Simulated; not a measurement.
A structure of (SrHfO3)4/(BaHfO3)4 cubic perovskite (001) superlattice on BaHfO3 (SrHfO3 held in this type, which need not be the stable form; untilted and non-polar, as the cell's symmetry holds it, where a distortion can lie lower) off equilibrium:

```yaml
crystal:
  lattice:
    - [4.20634, 0.00000, 0.00000]
    - [0.00000, 4.20634, 0.00000]
    - [0.00000, 0.00000, 33.17513]
  atoms:
    - { symbol: Sr, position: [0.00000, 0.00000, 0.00000] }
    - { symbol: O, position: [0.50000, 0.50000, 0.00000] }
    - { symbol: Hf, position: [0.50000, 0.50000, 0.06160] }
    - { symbol: O, position: [0.50000, 0.00000, 0.06160] }
    - { symbol: O, position: [0.00000, 0.50000, 0.06160] }
    - { symbol: Sr, position: [0.00000, 0.00000, 0.12321] }
    - { symbol: O, position: [0.50000, 0.50000, 0.12321] }
    - { symbol: Hf, position: [0.50000, 0.50000, 0.18481] }
    - { symbol: O, position: [0.50000, 0.00000, 0.18481] }
    - { symbol: O, position: [0.00000, 0.50000, 0.18481] }
    - { symbol: Sr, position: [0.00000, 0.00000, 0.24642] }
    - { symbol: O, position: [0.50000, 0.50000, 0.24642] }
    - { symbol: Hf, position: [0.50000, 0.50000, 0.30802] }
    - { symbol: O, position: [0.50000, 0.00000, 0.30802] }
    - { symbol: O, position: [0.00000, 0.50000, 0.30802] }
    - { symbol: Sr, position: [0.00000, 0.00000, 0.36962] }
    - { symbol: O, position: [0.50000, 0.50000, 0.36962] }
    - { symbol: Hf, position: [0.50000, 0.50000, 0.43123] }
    - { symbol: O, position: [0.50000, 0.00000, 0.43123] }
    - { symbol: O, position: [0.00000, 0.50000, 0.43123] }
    - { symbol: Ba, position: [0.00000, 0.00000, 0.49462] }
    - { symbol: O, position: [0.50000, 0.50000, 0.49462] }
    - { symbol: Hf, position: [0.50000, 0.50000, 0.55802] }
    - { symbol: O, position: [0.50000, 0.00000, 0.55802] }
    - { symbol: O, position: [0.00000, 0.50000, 0.55802] }
    - { symbol: Ba, position: [0.00000, 0.00000, 0.62142] }
    - { symbol: O, position: [0.50000, 0.50000, 0.62142] }
    - { symbol: Hf, position: [0.50000, 0.50000, 0.68481] }
    - { symbol: O, position: [0.50000, 0.00000, 0.68481] }
    - { symbol: O, position: [0.00000, 0.50000, 0.68481] }
    - { symbol: Ba, position: [0.00000, 0.00000, 0.74821] }
    - { symbol: O, position: [0.50000, 0.50000, 0.74821] }
    - { symbol: Hf, position: [0.50000, 0.50000, 0.81160] }
    - { symbol: O, position: [0.50000, 0.00000, 0.81160] }
    - { symbol: O, position: [0.00000, 0.50000, 0.81160] }
    - { symbol: Ba, position: [0.00000, 0.00000, 0.87500] }
    - { symbol: O, position: [0.50000, 0.50000, 0.87500] }
    - { symbol: Hf, position: [0.50000, 0.50000, 0.93840] }
    - { symbol: O, position: [0.50000, 0.00000, 0.93840] }
    - { symbol: O, position: [0.00000, 0.50000, 0.93840] }
```

All values below come from PBE (plane waves to 420 eV, PAW). Scalar-relativistic, without spin–orbit coupling. Its k-point mesh 6×6×1, Fermi–Dirac width 0.01 eV.

Problem. What forces act on the atoms (eV/Å, in the order given), and what is the pressure?

Solution. 
| atom | Fx | Fy | Fz |
|---|---|---|---|
| Sr1 | 0.000 | 0.000 | -0.041 |
| O2 | 0.000 | 0.000 | -0.142 |
| Hf3 | 0.000 | 0.000 | 0.009 |
| O4 | 0.000 | 0.000 | 0.003 |
| O5 | 0.000 | 0.000 | 0.003 |
| Sr6 | 0.000 | 0.000 | -0.002 |
| O7 | 0.000 | 0.000 | -0.007 |
| Hf8 | 0.000 | 0.000 | 0.000 |
| O9 | 0.000 | 0.000 | 0.000 |
| O10 | 0.000 | 0.000 | 0.000 |
| Sr11 | 0.000 | 0.000 | 0.002 |
| O12 | 0.000 | 0.000 | 0.007 |
| Hf13 | 0.000 | 0.000 | -0.009 |
| O14 | 0.000 | 0.000 | -0.003 |
| O15 | 0.000 | 0.000 | -0.003 |
| Sr16 | 0.000 | 0.000 | 0.041 |
| O17 | 0.000 | 0.000 | 0.142 |
| Hf18 | 0.000 | 0.000 | 0.424 |
| O19 | 0.000 | 0.000 | -0.189 |
| O20 | 0.000 | 0.000 | -0.189 |
| Ba21 | 0.000 | 0.000 | 0.035 |
| O22 | 0.000 | 0.000 | 0.129 |
| Hf23 | 0.000 | 0.000 | -0.012 |
| O24 | 0.000 | 0.000 | -0.003 |
| O25 | 0.000 | 0.000 | -0.003 |
| Ba26 | 0.000 | 0.000 | 0.002 |
| O27 | 0.000 | 0.000 | 0.006 |
| Hf28 | 0.000 | 0.000 | 0.000 |
| O29 | 0.000 | 0.000 | 0.000 |
| O30 | 0.000 | 0.000 | 0.000 |
| Ba31 | 0.000 | 0.000 | -0.002 |
| O32 | 0.000 | 0.000 | -0.006 |
| Hf33 | 0.000 | 0.000 | 0.012 |
| O34 | 0.000 | 0.000 | 0.003 |
| O35 | 0.000 | 0.000 | 0.003 |
| Ba36 | 0.000 | 0.000 | -0.035 |
| O37 | 0.000 | 0.000 | -0.129 |
| Hf38 | 0.000 | 0.000 | -0.424 |
| O39 | 0.000 | 0.000 | 0.189 |
| O40 | 0.000 | 0.000 | 0.189 |

Pressure: -0.78 GPa.
